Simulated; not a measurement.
Density of states of a (001) slab of GaAgSe2 (cut from a parent of space group no. 122; 16 atoms in the cell).

```
CELL_PARAMETERS angstrom
      5.83927     0.00000     0.00000
      0.00000     5.83927     0.00000
      0.00000     0.00000    23.71050
ATOMIC_POSITIONS crystal
  Ga 0.50000 0.00000 0.35373
  Ga 0.50000 0.50000 0.70477
  Ga 0.00000 0.50000 0.58776
  Ga 0.00000 0.00000 0.47075
  Ag 0.00000 0.00000 0.70477
  Ag 0.00000 0.50000 0.35373
  Ag 0.50000 0.50000 0.47075
  Ag 0.50000 0.00000 0.58776
  Se 0.25000 0.21836 0.41224
  Se 0.71836 0.25000 0.29523
  Se 0.75000 0.78164 0.41224
  Se 0.28164 0.75000 0.29523
  Se 0.75000 0.71836 0.64627
  Se 0.21836 0.75000 0.52926
  Se 0.25000 0.28164 0.64627
  Se 0.78164 0.25000 0.52926
```

Method: PBE, PAW files (plane waves).

SCF settings: basis.ecutwfc = 420 eV; kpoints.mp_grid.grid = 3 3 1; hamiltonian.xc = pbe; hamiltonian.pseudopotentials = {kind: paw} (the program's default PAW files); scf.occupations.method = methfessel_paxton; scf.occupations.width = 0.2 eV. Keys of the DOS step: output.dos.nscf_kmesh.grid = 5 5 1; output.dos.method = {smearing: {sigma: 0.3}} eV.

The starting cell comes from a database of computed structures (which also holds hypothetical and non-ambient phases and stackings), without a prior relaxation at this level. The slab is cut from that crystal, and its faces are unrelaxed. Its lattice was rescaled in the plane by a random factor within 2.5 % of one. Spin polarisation is off, though cut faces can carry moments; the slab shows no gap. The two faces of this cut differ, and no dipole correction was used.

Total DOS (both spins), as means of the tabulated values in each energy bin; the zero is the program's Fermi level or highest filled level, and the curve is cut to this window:

```json
[
 {"E (eV)": "-7.88", "states/eV/cell": "0.17"},
 {"E (eV)": "-7.62", "states/eV/cell": "1.14"},
 {"E (eV)": "-7.38", "states/eV/cell": "2.86"},
 {"E (eV)": "-7.12", "states/eV/cell": "3.39"},
 {"E (eV)": "-6.88", "states/eV/cell": "3.38"},
 {"E (eV)": "-6.62", "states/eV/cell": "3.56"},
 {"E (eV)": "-6.38", "states/eV/cell": "3.85"},
 {"E (eV)": "-6.12", "states/eV/cell": "5.21"},
 {"E (eV)": "-5.88", "states/eV/cell": "5.07"},
 {"E (eV)": "-5.62", "states/eV/cell": "2.79"},
 {"E (eV)": "-5.38", "states/eV/cell": "2.35"},
 {"E (eV)": "-5.12", "states/eV/cell": "6.81"},
 {"E (eV)": "-4.88", "states/eV/cell": "13.3"},
 {"E (eV)": "-4.62", "states/eV/cell": "19.4"},
 {"E (eV)": "-4.38", "states/eV/cell": "23.8"},
 {"E (eV)": "-4.12", "states/eV/cell": "28.3"},
 {"E (eV)": "-3.88", "states/eV/cell": "30.8"},
 {"E (eV)": "-3.62", "states/eV/cell": "27.5"},
 {"E (eV)": "-3.38", "states/eV/cell": "22.2"},
 {"E (eV)": "-3.12", "states/eV/cell": "16.5"},
 {"E (eV)": "-2.88", "states/eV/cell": "12.2"},
 {"E (eV)": "-2.62", "states/eV/cell": "10.0"},
 {"E (eV)": "-2.38", "states/eV/cell": "10.2"},
 {"E (eV)": "-2.12", "states/eV/cell": "11.8"},
 {"E (eV)": "-1.88", "states/eV/cell": "12.9"},
 {"E (eV)": "-1.62", "states/eV/cell": "12.3"},
 {"E (eV)": "-1.38", "states/eV/cell": "10.3"},
 {"E (eV)": "-1.12", "states/eV/cell": "9.37"},
 {"E (eV)": "-0.88", "states/eV/cell": "9.48"},
 {"E (eV)": "-0.62", "states/eV/cell": "9.28"},
 {"E (eV)": "-0.38", "states/eV/cell": "9.92"},
 {"E (eV)": "-0.12", "states/eV/cell": "10.0"},
 {"E (eV)": "0.12", "states/eV/cell": "6.73"},
 {"E (eV)": "0.38", "states/eV/cell": "2.62"},
 {"E (eV)": "0.62", "states/eV/cell": "1.05"},
 {"E (eV)": "0.88", "states/eV/cell": "2.31"}
]
```

Around zero the curve holds about 8.7 states/eV/cell.

Keys are those of the program.
